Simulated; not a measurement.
A (0001) superlattice of 9 layers of ZnSe and 7 of CdSe (both in the wurtzite type), in-plane lattice that of ZnSe; the cell holds Zn9Se16Cd7 (ZnSe held in this type, which need not be the stable form). The layers are 29.9 Å (ZnSe) and 26.7 Å (CdSe) thick, and the averaged potential energy of an electron has a slope of +2.3 MV/cm × e in ZnSe.

Method: PBE (plane waves to 420 eV, PAW). Spin–orbit coupling is left out. Its k-point mesh 9×9×1, Fermi–Dirac width 0.01 eV.

What slope does periodicity ask of CdSe, and what drop builds up across ZnSe?

The potential must return over a period, so the slope in CdSe is −(+2.3) × 29.9 / 26.7 = -2.6 MV/cm × e if the steps at the two interfaces cancel; the supercell shows -2.5. The drop across ZnSe is 0.68 eV.
